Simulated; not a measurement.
**Ta, response to strain**

The reference is Ta in the bcc (W type) structure (space group Im-3m, No. 229; relaxed with 0.1 eV smearing).

```cif
data_Ta2
_chemical_formula_sum 'Ta2'
_space_group_name_H-M_alt 'Im-3m'
_space_group_IT_number 229
_space_group_name_Hall '-I 4 2 3'
_cell_length_a 3.30609
_cell_length_b 3.30609
_cell_length_c 3.30609
_cell_angle_alpha 90.000
_cell_angle_beta 90.000
_cell_angle_gamma 90.000
loop_
_atom_site_label
_atom_site_type_symbol
_atom_site_symmetry_multiplicity
_atom_site_Wyckoff_symbol
_atom_site_fract_x
_atom_site_fract_y
_atom_site_fract_z
_atom_site_occupancy
Ta1 Ta 2 a 0.00000 0.00000 0.00000 1
```
(The calculation used a cell of 1 atom; values per cell refer to that cell.)

Strains are applied to the cell and any free atomic positions relax.

The values are results of r2SCAN, spin-orbit coupling left out, not measurements.

Candidates:
(a) isotropic strain +1.00 %
(b) isotropic strain +1.50 %
(c) isotropic strain +2.00 %

Notes on the quantities. energy relative to the base: free energy F.

Task: Order them by energy relative to the base, highest first.

Result: (c) isotropic strain +2.00 % (+39 meV/atom), (b) isotropic strain +1.50 % (+22 meV/atom), (a) isotropic strain +1.00 % (+10 meV/atom)

Stability against distortions was not tested. All final runs are without spin polarisation.
